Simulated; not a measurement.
The reference is Sn (space group I4_1/amd, No. 141).

```yaml
crystal:
  lattice:
    - [-2.97350, 2.97350, 1.60615]
    - [2.97350, -2.97350, 1.60615]
    - [2.97350, 2.97350, -1.60615]
  atoms:
    - { symbol: Sn, position: [0.75000, 0.25000, 0.50000] }
    - { symbol: Sn, position: [0.00000, 0.00000, 0.00000] }
```

Method: PBE (PAW, no spin-orbit coupling).

One change was made to it. Results:

```
quantity         base       after
---------  ----------  ----------
c/a ratio       0.540       0.528
density    6.94 g/cm³  5.89 g/cm³
band gap         zero        zero
```

**Question.** Which of these changes matches the shifts?
A) Sn → Ge
B) Sn → Ga
C) Sn → Si

**Answer.** B, Sn → Ga. For comparison, the c/a ratio in the other runs: Sn → Ge gives 0.553; Sn → Si gives 0.552.

Whether these cells are dynamically stable was not tested. As relaxed here, Ga is a hypothetical phase, not in the database extracts checked. For Ge and Si in this form, whether it has been made was not checked. This is not the structure that Ge has at room temperature and ambient pressure. This is not the structure that Si has at room temperature and ambient pressure.
